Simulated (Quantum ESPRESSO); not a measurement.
Output of a Quantum ESPRESSO run (abridged):

```
     Message from routine setup:
     using ibrav=0 with symmetry is DISCOURAGED, use correct ibrav instead
     G-vector sticks info
     --------------------
     sticks:   dense  smooth     PW     G-vecs:    dense   smooth      PW
     Sum        1549    1549    437                45817    45817    7123

     bravais-lattice index     =            0
     lattice parameter (alat)  =       7.7967  a.u.
     unit-cell volume          =     473.9469 (a.u.)^3
     number of atoms/cell      =            4
     number of atomic types    =            2
     number of electrons       =        20.00
     number of Kohn-Sham states=           14
     kinetic-energy cutoff     =      80.0000  Ry
     charge density cutoff     =     320.0000  Ry
     scf convergence threshold =      1.0E-10
     mixing beta               =       0.4000
     number of iterations used =            8  plain     mixing
     Exchange-correlation= SLA  PW   NOGX NOGC
                           (   1   4   0   0   0   0   0)

     crystal axes: (cart. coord. in units of alat)
               a(1) = (   1.000000   0.000000   0.000000 )
               a(2) = (   0.000000   1.000000   0.000000 )
               a(3) = (   0.000000   0.000000   1.000000 )

     reciprocal axes: (cart. coord. in units 2 pi/alat)
               b(1) = (  1.000000  0.000000  0.000000 )
               b(2) = (  0.000000  1.000000  0.000000 )
               b(3) = (  0.000000  0.000000  1.000000 )

     ./Sc.upf
     Pseudo is Norm-conserving + core correction, Zval = 11.0
     Using radial grid of 1622 points,  6 beta functions with:

     ./Al.upf
     Pseudo is Norm-conserving + core correction, Zval =  3.0
     Using radial grid of 1854 points,  6 beta functions with:

     atomic species   valence    mass     pseudopotential
     Sc               11.00    44.95590     Sc( 1.00)
     Al                3.00    26.98150     Al( 1.00)

     48 Sym. Ops., with inversion, found

   Cartesian axes

     site n.     atom                  positions (alat units)
         1        Sc     tau(   1) = (   0.0000000   0.0000000   0.0000000  )
         2        Al     tau(   2) = (   0.5000000   0.0000000   0.5000000  )
         3        Al     tau(   3) = (   0.0000000   0.5000000   0.5000000  )
         4        Al     tau(   4) = (   0.5000000   0.5000000   0.0000000  )

   Crystallographic axes

     site n.     atom                  positions (cryst. coord.)
         1        Sc     tau(   1) = (  0.0000000  0.0000000  0.0000000  )
         2        Al     tau(   2) = (  0.5000000  0.0000000  0.5000000  )
         3        Al     tau(   3) = (  0.0000000  0.5000000  0.5000000  )
         4        Al     tau(   4) = (  0.5000000  0.5000000  0.0000000  )

     number of k points=    20  Marzari-Vanderbilt smearing, width (Ry)=  0.0200
                       cart. coord. in units 2pi/alat
        k(    1) = (   0.0714286   0.0714286   0.0714286), wk =   0.0466472
        k(    2) = (   0.0714286   0.0714286   0.2142857), wk =   0.1399417
        k(    3) = (   0.0714286   0.0714286   0.3571429), wk =   0.1399417
   [... 17 lines left out ...]

     Dense  grid:    45817 G-vectors     FFT dimensions: (  45,  45,  45)

     Initial potential from superposition of free atoms

     starting charge      19.9912, renormalised to      20.0000

     Self-consistent Calculation

     iteration #  1     ecut=    80.00 Ry     beta= 0.40
     Davidson diagonalization with overlap

---- Real-time Memory Report at c_bands before calling an iterative solver
            91 MiB given to the printing process from OS
            56 MiB allocation reported by mallinfo(arena+hblkhd)
------------------
     ethr =  1.00E-02,  avg # of iterations =  2.2

     Threshold (ethr) on eigenvalues was too large:
     Diagonalizing with lowered threshold

     Davidson diagonalization with overlap

---- Real-time Memory Report at c_bands before calling an iterative solver
            95 MiB given to the printing process from OS
            60 MiB allocation reported by mallinfo(arena+hblkhd)
------------------
     ethr =  2.58E-04,  avg # of iterations =  4.3

     total energy              =    -111.04000875 Ry
     estimated scf accuracy    <       0.04241053 Ry

     iteration #  2     ecut=    80.00 Ry     beta= 0.40
     Davidson diagonalization with overlap

---- Real-time Memory Report at c_bands before calling an iterative solver
           102 MiB given to the printing process from OS
            70 MiB allocation reported by mallinfo(arena+hblkhd)
------------------
     ethr =  2.12E-04,  avg # of iterations =  4.3

     total energy              =    -111.04527335 Ry
     estimated scf accuracy    <       0.01351615 Ry

     iteration #  3     ecut=    80.00 Ry     beta= 0.40
     Davidson diagonalization with overlap

---- Real-time Memory Report at c_bands before calling an iterative solver
           104 MiB given to the printing process from OS
            71 MiB allocation reported by mallinfo(arena+hblkhd)
------------------
     ethr =  6.76E-05,  avg # of iterations =  2.4

     total energy              =    -111.04527451 Ry
     estimated scf accuracy    <       0.00323782 Ry

   [... 15 blocks of this kind left out ...]

     iteration # 19     ecut=    80.00 Ry     beta= 0.40
     Davidson diagonalization with overlap

---- Real-time Memory Report at c_bands before calling an iterative solver
           114 MiB given to the printing process from OS
            81 MiB allocation reported by mallinfo(arena+hblkhd)
------------------
     ethr =  1.45E-12,  avg # of iterations =  5.2

     total energy              =    -111.04590107 Ry
     estimated scf accuracy    <          3.2E-10 Ry

     iteration # 20     ecut=    80.00 Ry     beta= 0.40
     Davidson diagonalization with overlap

---- Real-time Memory Report at c_bands before calling an iterative solver
           114 MiB given to the printing process from OS
            81 MiB allocation reported by mallinfo(arena+hblkhd)
------------------
     ethr =  1.45E-12,  avg # of iterations =  1.4

     End of self-consistent calculation

          k = 0.0714 0.0714 0.0714 (  5698 PWs)   bands (ev):

   -39.8994 -18.8701 -18.8698 -18.8698  -1.0165   5.5775   5.5775   6.5086
     7.5531   7.5531   9.7758   9.7758  10.0287  10.6486

     occupation numbers
     1.0000   1.0000   1.0000   1.0000   1.0000   1.0000   1.0000   1.0000
     1.0000   1.0000   0.0000   0.0000   0.0000   0.0000

          k = 0.0714 0.0714 0.2143 (  5708 PWs)   bands (ev):

   -39.8990 -18.8799 -18.8692 -18.8690  -0.6553   4.1106   5.8263   6.5138
     7.5303   8.5487   9.3740   9.6311  10.2950  11.4873

     occupation numbers
     1.0000   1.0000   1.0000   1.0000   1.0000   1.0000   1.0000   1.0000
     1.0000   0.6294   0.0000   0.0000   0.0000   0.0000

   [... 18 blocks of this kind left out ...]

     the Fermi energy is     8.6336 ev

!    total energy              =    -111.04590107 Ry
     estimated scf accuracy    <          5.6E-11 Ry
     smearing contrib. (-TS)   =      -0.00000797 Ry
     internal energy E=F+TS    =    -111.04589311 Ry

     The total energy is F=E-TS. E is the sum of the following terms:
     one-electron contribution =     -44.32290165 Ry
     hartree contribution      =      28.75668128 Ry
     xc contribution           =     -22.79293557 Ry
     ewald contribution        =     -72.68673717 Ry

     convergence has been achieved in  20 iterations

     Forces acting on atoms (cartesian axes, Ry/au):

     atom    1 type  1   force =     0.00000000    0.00000000    0.00000000
   [... zero for the other atoms too ...]

     Total force =     0.000000     Total SCF correction =     0.000000

          total   stress  (Ry/bohr**3)                   (kbar)     P=      -59.39
  -0.00040372   0.00000000   0.00000000          -59.39        0.00        0.00
   0.00000000  -0.00040372   0.00000000            0.00      -59.39        0.00
   0.00000000   0.00000000  -0.00040372            0.00        0.00      -59.39

   JOB DONE.
```

**Question.** Write an input that gives this output.

**Answer.** Other spellings and defaults could give the same log, and not every line can be read from it. The input that was run (DFT, LDA (PW92), plane waves, PseudoDojo standard norm-conserving (LDA) pseudopotentials):

```fortran
&control
  calculation = 'scf'
  outdir = './work'
  pseudo_dir = './'
  verbosity = 'high'
  tprnfor = .true.
  tstress = .true.
/
&system
  ibrav = 0
  nat = 4
  ntyp = 2
  ecutwfc = 80
  occupations = 'smearing'
  smearing = 'marzari-vanderbilt'
  degauss = 0.019992
/
&electrons
  conv_thr = 1.0d-10
  mixing_beta = 0.4
/
ATOMIC_SPECIES
Sc    44.9559  Sc.upf
Al    26.9815  Al.upf
CELL_PARAMETERS bohr
   7.7966830676     0.0000000000     0.0000000000
   0.0000000000     7.7966830676     0.0000000000
   0.0000000000     0.0000000000     7.7966830676
ATOMIC_POSITIONS crystal
Sc    0.0000000000    0.0000000000    0.0000000000
Al    0.5000000000    0.0000000000    0.5000000000
Al    0.0000000000    0.5000000000    0.5000000000
Al    0.5000000000    0.5000000000    0.0000000000
K_POINTS automatic
7 7 7  1 1 1
```

The starting cell comes from a database of computed structures (which also holds hypothetical and non-ambient phases and stackings), without a prior relaxation at this level. Its lattice was rescaled by a random factor within 2.5 % of one. With a pressure of about -6 GPa the cell is away from its equilibrium volume at this level.
